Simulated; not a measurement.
What isotropic strain −2.84 % does to LaN

The reference is LaN in the rock salt structure (space group Fm-3m, No. 225; a = 5.2495 Å; a model cell; relaxed with 0.1 eV smearing).

The change: the cell is scaled by 0.9716 in all directions; the atoms relax in the strained cell.

Level of theory: PBEsol, no spin-orbit coupling. Settings: 19×19×19 k-points, 0.1 eV Fermi–Dirac smearing.

The volume per atom drops by 1.497 Å³, from 18.08 Å³ to 16.59 Å³ and the space group stays Fm-3m (No. 225). The shortest interatomic distance decreases by 0.075 Å, from 2.625 Å to 2.550 Å and the energy goes up by 57 meV/atom. The pressure goes from zero to 13.0 GPa and the band gap remains zero.

Final structure:

```
CELL_PARAMETERS angstrom
      0.00000     2.55022     2.55022
      2.55022     0.00000     2.55022
      2.55022     2.55022     0.00000
ATOMIC_POSITIONS crystal
  La 0.50000 0.50000 0.50000
  N  0.00000 0.00000 0.00000
```

No phonon test of stability was made. The base started in P3_121 and relaxed to Fm-3m at this level. All final runs are without spin polarisation. The zero or small gap of LaN can change with the level of theory.
